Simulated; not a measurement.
HgSe in the zinc blende structure (space group F-43m, No. 216)

HgSe is taken in the cubic space group F-43m (No. 216), the zinc blende structure, Pearson symbol cF8. Conventional cell: a = 6.1333 Å, b = 6.1333 Å, c = 6.1333 Å, α = 90.00°, β = 90.00°, γ = 90.00°. Se on 4d is coordinated by 4 Hg at 2.656 Å (tetrahedral). Hg on 4a has 4 Se at 2.656 Å (tetrahedral). (Neighbours: up to the widest gap in distance over summed covalent radii, below 1.35, at either atom; cation-cation and far metal-metal contacts left out.)
(The calculation used a cell of 2 atoms; values per cell refer to that cell.)

Method: PBEsol, scalar-relativistic without spin-orbit coupling. k-mesh 9×9×9 (Γ-centred); smearing 0.05 eV (Fermi–Dirac).

```yaml
volume_per_atom: 28.84 Å³
density: 8.05 g/cm³
band_gap: zero
total_energy: -9546.315 eV/atom (σ→0; compares only within this code and set-up)
```

Spin-orbit coupling, missing from the scalar runs, can matter with Hg. No phonon test of stability was made. The final runs are not spin-polarised. The zero gap is a property of the material: zinc blende HgSe is a semimetal with inverted bands, and the highest filled and lowest empty levels meet at Γ.
